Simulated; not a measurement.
Start from BeS in the zinc blende structure (space group F-43m, No. 216; a = 4.8686 Å).

Perturbation: every S is replaced by Se, then cell and atoms are relaxed.

Levels (PAW): r2SCAN (500 eV, spin-orbit coupling left out); HSE06 (420 eV, no spin-orbit coupling).

The geometry is relaxed with r2SCAN.

| Property | Result |
|---|---|
| r2SCAN lowest conduction level above the VBM at special points | X 3.12 eV; U 4.26 eV; K 4.26 eV; Γ 5.04 eV |

With HSE06 at the same geometry, the lowest conduction level above the VBM at special points changes from X 3.12 eV; U 4.26 eV; K 4.26 eV; Γ 5.04 eV to X 3.49 eV; U 4.66 eV; K 4.66 eV; Γ 5.37 eV.

Single points use the geometry relaxed with r2SCAN. HSE06 gaps are upper bounds (no full band path). The levels and masses belong to the bands next to the band gap. Whether these cells are dynamically stable was not tested.
